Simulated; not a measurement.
A periodic model of amorphous Ge12Sb12Te28C4:

```yaml
crystal:
  lattice:
    - [13.05353, -0.20540, -0.10764]
    - [-0.20540, 11.84745, -0.51420]
    - [-0.10764, -0.51420, 11.39494]
  atoms:
    - { symbol: Ge, position: [0.91094, 0.91699, 0.14383] }
    - { symbol: Ge, position: [0.93640, 0.02908, 0.92225] }
    - { symbol: Ge, position: [0.06445, 0.40325, 0.37171] }
    - { symbol: Ge, position: [0.18435, 0.18436, 0.88500] }
    - { symbol: Ge, position: [0.96001, 0.62235, 0.09603] }
    - { symbol: Ge, position: [0.53615, 0.53448, 0.58190] }
    - { symbol: Ge, position: [0.89531, 0.09882, 0.56648] }
    - { symbol: Ge, position: [0.30002, 0.91268, 0.63978] }
    - { symbol: Ge, position: [0.96740, 0.75833, 0.36349] }
    - { symbol: Ge, position: [0.46064, 0.74613, 0.37394] }
    - { symbol: Ge, position: [0.88962, 0.74355, 0.88322] }
    - { symbol: Ge, position: [0.40732, 0.81135, 0.17320] }
    - { symbol: Sb, position: [0.21050, 0.52462, 0.92901] }
    - { symbol: Sb, position: [0.97622, 0.32864, 0.69785] }
    - { symbol: Sb, position: [0.77126, 0.29302, 0.47397] }
    - { symbol: Sb, position: [0.69951, 0.82631, 0.59820] }
    - { symbol: Sb, position: [0.43473, 0.45509, 0.23661] }
    - { symbol: Sb, position: [0.46852, 0.11037, 0.16060] }
    - { symbol: Sb, position: [0.47804, 0.20565, 0.66433] }
    - { symbol: Sb, position: [0.24494, 0.10583, 0.35982] }
    - { symbol: Sb, position: [0.14295, 0.80458, 0.15820] }
    - { symbol: Sb, position: [0.13241, 0.73234, 0.71955] }
    - { symbol: Sb, position: [0.64719, 0.27390, 0.90827] }
    - { symbol: Sb, position: [0.69931, 0.94393, 0.94875] }
    - { symbol: Te, position: [0.61715, 0.29813, 0.16368] }
    - { symbol: Te, position: [0.76250, 0.60170, 0.98014] }
    - { symbol: Te, position: [0.27875, 0.28806, 0.15357] }
    - { symbol: Te, position: [0.04689, 0.03500, 0.72819] }
    - { symbol: Te, position: [0.26422, 0.19177, 0.60512] }
    - { symbol: Te, position: [0.44746, 0.60688, 0.05296] }
    - { symbol: Te, position: [0.11095, 0.05518, 0.06275] }
    - { symbol: Te, position: [0.34771, 0.58052, 0.46953] }
    - { symbol: Te, position: [0.15860, 0.55719, 0.17632] }
    - { symbol: Te, position: [0.17026, 0.86962, 0.41055] }
    - { symbol: Te, position: [0.82466, 0.18240, 0.04316] }
    - { symbol: Te, position: [0.12179, 0.48650, 0.61106] }
    - { symbol: Te, position: [0.89318, 0.71592, 0.65227] }
    - { symbol: Te, position: [0.48707, 0.09004, 0.90962] }
    - { symbol: Te, position: [0.54398, 0.31995, 0.45790] }
    - { symbol: Te, position: [0.27939, 0.90179, 0.89382] }
    - { symbol: Te, position: [0.82027, 0.92507, 0.40536] }
    - { symbol: Te, position: [0.72707, 0.05902, 0.71656] }
    - { symbol: Te, position: [0.60162, 0.91023, 0.19379] }
    - { symbol: Te, position: [0.61648, 0.72973, 0.83319] }
    - { symbol: Te, position: [0.35615, 0.71066, 0.73628] }
    - { symbol: Te, position: [0.46258, 0.40988, 0.81114] }
    - { symbol: Te, position: [0.77658, 0.42211, 0.69726] }
    - { symbol: Te, position: [0.03748, 0.35334, 0.94011] }
    - { symbol: Te, position: [0.03690, 0.17393, 0.38479] }
    - { symbol: Te, position: [0.63639, 0.63827, 0.38769] }
    - { symbol: Te, position: [0.86614, 0.45294, 0.33215] }
    - { symbol: Te, position: [0.48370, 0.94073, 0.52039] }
    - { symbol: C, position: [0.10063, 0.65388, 0.88482] }
    - { symbol: C, position: [0.01488, 0.67456, 0.94296] }
    - { symbol: C, position: [0.86247, 0.89004, 0.96677] }
    - { symbol: C, position: [0.97666, 0.77573, 0.18762] }
```

Methods: PBE, scalar-relativistic without spin-orbit coupling, PAW (unnamed code default set, large-core Te); HSE06, scalar-relativistic without spin-orbit coupling, PAW (unnamed code default set, large-core Te). Neutral PBE cell, which sets pressure and energy: sampling: a 2×2×2 Γ-centred mesh; Fermi-Dirac width 0.05 eV; no spin polarisation. Exact exchange is cut at the faces of this 11 Å cell, which leaves hybrid gaps a finite-size error.

It comes from a melt-quench run on a machine-learned potential (CHGNet), relaxed afterwards by DFT. The hot cell started wider than the set density and was brought back towards it in steps. It is the lowest in DFT energy of 4 quenches. It is a model cell: composition and starting density were chosen by hand, and all elements were melted together. No dispersion term was used. Its density started from a set value of 5.62 and ended at 5.62 g/cm³. The quench (nominally 50 K/ps over its main leg) was far faster than any real one, so the model tends to hold more defects than a real film. A cell of this size samples the disorder only roughly. The volume was held where the preparation left it and the shape relaxed.

Question: Give the pressure and the spacing of the highest filled and lowest empty levels.

Answer: 
```yaml
Pressure on a 2×2×2 Γ-centred mesh: 0.62 GPa
Largest force and stress component on that mesh (the relaxation ran on one k-point at (1/4, 1/4, 1/4)): 0.22 eV/Å and 0.6 GPa
Gap on a 2×2×2 Γ-centred mesh (PBE): 0.30 eV
Gap at the zone centre (PBE): 0.33 eV
Gap at the zone centre (HSE06): 0.68 eV
Distance between the nearest levels spread over more than a fifth of the atoms or a third of the atoms of their main element (six at least) (PBE, zone centre): 0.33 eV
```

Question: At PBE and the zone centre, how localised are the states just below and above the Fermi level (participation number: the atoms over which a state spreads)?

Answer: The highest filled state is spread over 27.0 atoms' worth, largest on Te44, with weights by element (charge in smoothed Voronoi cells) Te 0.66, Ge 0.14, Sb 0.13. The lowest empty state is spread over 35.7 atoms' worth, largest on Ge8, with weights by element (charge in smoothed Voronoi cells) Te 0.51, Sb 0.28, Ge 0.18.

The PBE spacing is well above the smearing width of 0.05 eV and changes only slightly from the zone centre to the mesh, but it remains a value of this one small model cell.

Neighbours within Ge-Ge 2.76 Å, Ge-Sb 3.11 Å, Ge-Te 3.10 Å, Ge-C 2.34 Å, Sb-Sb 3.34 Å, Sb-Te 3.42 Å, Sb-C 2.58 Å, Te-Te 3.31 Å, Te-C 2.57 Å, C-C 1.82 Å count as bonded.
